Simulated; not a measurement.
B interstitial in fcc Cu. Level of theory: PBE, PAW (plane waves to 420 eV).

The input as run:

Input:
```yaml
crystal:
  lattice:
    - [7.26, 0.0, 0.0]
    - [0.0, 7.26, 0.0]
    - [0.0, 0.0, 7.26]
  atoms:
    - { symbol: Cu, position: [-0.0015666694, -0.0015666694, -0.0015666694] }
    - { symbol: Cu, position: [-0.0198296556, 0.25, 0.25] }
    - { symbol: Cu, position: [0.25, -0.0198296556, 0.25] }
    - { symbol: Cu, position: [0.25, 0.25, -0.0198296556] }
    - { symbol: Cu, position: [-0.0015666694, -0.0015666694, 0.5015666694] }
    - { symbol: Cu, position: [-0.0045528102, 0.25, 0.75] }
    - { symbol: Cu, position: [0.25, -0.0045528102, 0.75] }
    - { symbol: Cu, position: [0.25, 0.25, 0.5198296556] }
    - { symbol: Cu, position: [-0.0015666694, 0.5015666694, -0.0015666694] }
    - { symbol: Cu, position: [-0.0045528102, 0.75, 0.25] }
    - { symbol: Cu, position: [0.25, 0.5198296556, 0.25] }
    - { symbol: Cu, position: [0.25, 0.75, -0.0045528102] }
    - { symbol: Cu, position: [-0.0015666694, 0.5015666694, 0.5015666694] }
    - { symbol: Cu, position: [-0.0012379136, 0.75, 0.75] }
    - { symbol: Cu, position: [0.25, 0.5045528102, 0.75] }
    - { symbol: Cu, position: [0.25, 0.75, 0.5045528102] }
    - { symbol: Cu, position: [0.5015666694, -0.0015666694, -0.0015666694] }
    - { symbol: Cu, position: [0.5198296556, 0.25, 0.25] }
    - { symbol: Cu, position: [0.75, -0.0045528102, 0.25] }
    - { symbol: Cu, position: [0.75, 0.25, -0.0045528102] }
    - { symbol: Cu, position: [0.5015666694, -0.0015666694, 0.5015666694] }
    - { symbol: Cu, position: [0.5045528102, 0.25, 0.75] }
    - { symbol: Cu, position: [0.75, -0.0012379136, 0.75] }
    - { symbol: Cu, position: [0.75, 0.25, 0.5045528102] }
    - { symbol: Cu, position: [0.5015666694, 0.5015666694, -0.0015666694] }
    - { symbol: Cu, position: [0.5045528102, 0.75, 0.25] }
    - { symbol: Cu, position: [0.75, 0.5045528102, 0.25] }
    - { symbol: Cu, position: [0.75, 0.75, -0.0012379136] }
    - { symbol: Cu, position: [0.5015666694, 0.5015666694, 0.5015666694] }
    - { symbol: Cu, position: [0.5012379136, 0.75, 0.75] }
    - { symbol: Cu, position: [0.75, 0.5012379136, 0.75] }
    - { symbol: Cu, position: [0.75, 0.75, 0.5012379136] }
    - { symbol: B, position: [0.25, 0.25, 0.25] }
  host:
    repeats: [2, 2, 2]
    atoms:
      - { symbol: Cu, position: [0.0, 0.0, 0.0] }
      - { symbol: Cu, position: [0.0, 0.5, 0.5] }
      - { symbol: Cu, position: [0.5, 0.0, 0.5] }
      - { symbol: Cu, position: [0.5, 0.5, 0.0] }
basis:
  ecutwfc: 420
  ecutrho_ratio: 4
  xc_grid: 2
kpoints:
  mp_grid: { grid: [6, 6, 6], shift: [0.5, 0.5, 0.5] }
hamiltonian:
  xc: pbe
  dispersion: none
  pseudopotentials: { kind: paw }
scf:
  n_extra_bands: 71
  occupations: { method: fermi_dirac, width: 0.05 }
checkpoint:
  read: qp0m0.run
  write: qp0m0.mesh.run
  write_every: 1000
  write_wavefunctions: false
output:
  forces: true
  eigenvalues: true
  eigenstates:
    kpoints:
      - [0.0, 0.0, 0.0]
    e_range: [-1.0, 1.0]
    localisation: true
```

Log, shortened and rounded:

```
WARN dft: RAYON_NUM_THREADS=8 ignored (pool sized by the plan → 8); use --threads N
Pseudopotentials: kind: paw
Pseudopotential: Cu, paw, valence charge 19
Pseudopotential: B, paw, valence charge 3
Functional definition: PBE
Crystal: 33 atoms, lattice volume = 382.657 Å³
Basis set: ecut = 420 eV, 7497 PW (Γ), exchange–correlation on 100×100×100 points (8 copies of the dense FFT grid, shifted against one another)
Bands: 377, of which v1, the nominal top of the filled ones, is band 306 counted from 1 (305 counted from 0)
Symmetry: 48 space group operations
Space group: Pm-3m (ITA 221), of the structure as read, at distance tolerance 7.3e-5 Å
k-points: 10 of 216
Initial density: read from a saved state, or passed on in memory by an earlier SCF of this step, an earlier step, the calling program or the single point that …
Stability of the state it starts from, as read at its close in the unpolarized treatment …
Initial wavefunctions: pseudopotential atomic-orbital guess
Eigensolver: davidson
Functional: x = pbe(κ = 0.804, μ = 0.219515), c = pbe(β = 0.066725)
iter 1 solved again at ethr=4.37e-9 eV; its pass at ethr=3.10e-3 eV (dr2=2.67e-5 eV) is discarded
SCF iter   1: F=—  HF=-212159.955246 eV  |F-HF|=—  |Δ(HF+E_count)|=         —  Δρ=3.50e-6  dr2=8.18e-8  ethr=4.37e-9  ⟨swp⟩=4.5  Hψ=24279  notcnv=0
all-band conjugate gradients solve this SCF's bands
preconditioner: auto → Kerker (q_TF=auto, 2.950 Å⁻¹)
SCF iter   2: F=-212159.955246 eV  HF=-212159.955246 eV  |F-HF|=2.26e-8  |Δ(HF+E_count)|=   2.62e-9  Δρ=1.52e-6  dr2=2.50e-8  ethr=1.34e-11  ⟨swp⟩=8.1  Hψ=17009  notcnv=0
SCF 1 converged in 2 iterations: F = -212159.955246 eV  dr2 = 2.50e-8
NSCF: frozen V_eff on 1 k-points
SCF converged after 2 iterations
Free energy (F): -212159.955246 eV
Harris-Foulkes:  -212159.955246 eV  (|F-HF|=2.26e-8)
Internal energy: -212159.876343 eV  (E = F + TS)
E sigma→0 (E₀):  -212159.915794 eV
Entropy (-TS):   -0.078903 eV (-2.391 meV/atom)
Fermi energy:    16.853949 eV
--- Per-component energies (eV) ---
  E_band       = -11498.793869
  E_kinetic    = 9648.533046
  E_local      = -130227.076449  (includes V_loc(G=0)·N_el)
  E_nonlocal   = 12475.628049
  E_hartree    = 57392.609885
  E_xc         = -2902.291126
  E_vxc        = -3742.354058  (∫ρ·V_xc dr)
  E_paw        = -53278.537881  (= ΣΔE_a)
  E_vpaw       = -14438.777701  (= ΣTr[D̂ρ^β])
  E_aug_tail   = 0.008399  (compensation charges beyond the density's cutoff)
  E_ewald      = -105268.750267
  E_smearing   = -0.078903  (= −TS)
  E_closure    = 0.000000  (closes the sum)
  Σ components = -212159.955246   (vs F -212159.955246, Δ=0.00e0)
  [band-id]    e_kinetic+e_local+e_nonlocal+2·e_hartree+e_vxc+e_vpaw+e_augmentation_tail = -11498.818943   (vs E_band -11498.793869, Δ=-2.51e-2)
--- Forces (eV/Å), atoms counted from 1 ---
  atom   1  Cu    -0.00053010    -0.00053010    -0.00053010
  atom   2  Cu     0.00038832     0.00000000     0.00000000
  atom   3  Cu    -0.00000000     0.00038832     0.00000000
  atom   4  Cu     0.00000000     0.00000000     0.00038832
  atom   5  Cu    -0.00053010    -0.00053010     0.00053010
  atom   6  Cu     0.00023285    -0.00000000     0.00000000
  atom   7  Cu     0.00000000     0.00023285     0.00000000
  atom   8  Cu     0.00000000     0.00000000    -0.00038832
  atom   9  Cu    -0.00053010     0.00053010    -0.00053010
  atom  10  Cu     0.00023285     0.00000000    -0.00000000
  atom  11  Cu     0.00000000    -0.00038832     0.00000000
  atom  12  Cu     0.00000000     0.00000000     0.00023285
  atom  13  Cu    -0.00053010     0.00053010     0.00053010
  atom  14  Cu     0.00056230    -0.00000000     0.00000000
  atom  15  Cu    -0.00000000    -0.00023285     0.00000000
  atom  16  Cu    -0.00000000     0.00000000    -0.00023285
  atom  17  Cu     0.00053010    -0.00053010    -0.00053010
  atom  18  Cu    -0.00038832     0.00000000     0.00000000
  atom  19  Cu    -0.00000000     0.00023285     0.00000000
  atom  20  Cu    -0.00000000     0.00000000     0.00023285
  atom  21  Cu     0.00053010    -0.00053010     0.00053010
  atom  22  Cu    -0.00023285     0.00000000     0.00000000
  atom  23  Cu     0.00000000     0.00056230     0.00000000
  atom  24  Cu    -0.00000000     0.00000000    -0.00023285
  atom  25  Cu     0.00053010     0.00053010    -0.00053010
  atom  26  Cu    -0.00023285    -0.00000000     0.00000000
  atom  27  Cu     0.00000000    -0.00023285     0.00000000
  atom  28  Cu     0.00000000     0.00000000     0.00056230
  atom  29  Cu     0.00053010     0.00053010     0.00053010
  atom  30  Cu    -0.00056230    -0.00000000     0.00000000
  atom  31  Cu     0.00000000    -0.00056230     0.00000000
  atom  32  Cu     0.00000000     0.00000000    -0.00056230
  atom  33  B     -0.00000000     0.00000000     0.00000000
  max |Σ_I F_I| component: 2.14e-17 eV/Å
--- Band table (eV; the first three rows and the last of 10) ---
  k-point 0: bands = [bands 295 to 316 of 377] ["15.3137", "15.3211", "15.6483", "15.8224", "15.8678", "15.8678", "15.9816", "15.9816", "16.1827", "16.1827", "16.3671", "16.3743", "16.4388", "16.4388", "16.7614", "16.9800", "16.9800", "17.7676", "17.7676", "17.7795", "19.5149", "19.5149"]
  k-point 1: bands = [bands 295 to 316 of 377] ["15.3181", "15.3897", "15.5265", "15.5271", "15.7589", "15.8403", "15.8506", "15.9735", "16.0746", "16.3050", "16.3934", "16.4211", "16.6880", "16.9154", "17.0848", "17.1042", "17.6085", "17.7191", "18.1445", "18.1891", "19.3701", "19.6519"]
  k-point 2: bands = [bands 295 to 316 of 377] ["15.2954", "15.2991", "15.3189", "15.5000", "15.5194", "15.5654", "15.7979", "15.9663", "16.0653", "16.0808", "16.3627", "16.3746", "16.6782", "16.9747", "17.5122", "17.9726", "18.1322", "18.4248", "18.7774", "18.9244", "19.0092", "19.3169"]
  k-point 9: bands = [bands 295 to 316 of 377] ["15.2364", "15.2407", "16.1601", "16.3162", "16.3162", "16.8363", "16.8363", "16.8407", "17.0070", "17.0477", "17.0803", "17.0803", "17.3644", "17.3644", "17.3728", "17.6207", "17.6207", "17.9350", "18.0777", "18.0777", "18.2434", "18.2434"]
```
